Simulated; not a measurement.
## Br on the 1x1 (0001) surface of hexagonal WC (cut with top plane W), one in a 2x2 cell, started at the site 'over C at depth 1.4 Å'

These are r2SCAN, at the PBE geometry (plane waves to 500 eV, PAW) values and carry that method's errors.

Set-up: 29 atoms, 8.4 Å thick at the start under the adsorbate (thin: gaps and levels are the slab's own); mesh 6x6x1; 0.1 eV smearing; dipole correction on; single point; on the structure that PBE left under its start's symmetry; no spin, no spin-orbit, no U, no dispersion correction. At the end it is bonded to 3 W. In PBE it is, or lies within 0.03 eV of, the lowest of the starts that converged; the order may differ at this level.

```
Quantity                                                                                                                Value
--------------------------------------------------------------------------------------  -------------------------------------
adsorption energy against ½ Br2(g) at the same level                                                                 -2.90 eV
work function of the top face                                                                                         3.82 eV
change of the work function                                                                                          -1.25 eV
change of the step from the bottom to the top vacuum level, against the clean slab                                   -1.23 eV
height of the binding atom over the mean of the host atoms within 0.3 Å of the top one                                1.984 Å
nearest host atoms of the binding atom                                                  W at 2.64 Å, W at 2.64 Å, W at 2.64 Å
cost                                                                                          around 2.7 core-minutes (rough)
```

A negative adsorption energy means that the adsorbate is more stable on the surface than in its reference.
